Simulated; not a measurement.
Given:

```xyz
4
Lattice="3.5206 0.0000 0.0000 -1.7603 3.0489 0.0000 0.0000 0.0000 5.6850" Properties=species:S:1:pos:R:3 pbc="T T T"
In     1.7603     1.0163     2.8455
In     0.0000     2.0326     0.0029
N      1.7603     1.0163     4.9999
N      0.0000     2.0326     2.1574
```

All values below come from PBEsol, rigid bands (plane waves, PAW, scalar-relativistic). Condition of this run: hydrostatic pressure 2 GPa (the target of the relaxation). Geometry: cell and atoms relaxed with PBEsol, then loaded as said.

Question: Is this a good metal at this level?

Answer: No. No gap shows, but r2SCAN opens one on the same cell, so the missing gap may be the functional's error (that test had no spin-orbit coupling). N(E_F) = 0.0063 states/eV a cell at 300 K and the Drude plasma energy along the best axis is 0.200 eV, far under the several eV and more of a simple or noble metal.

Spin-orbit coupling is left out; it can open or close a small gap.
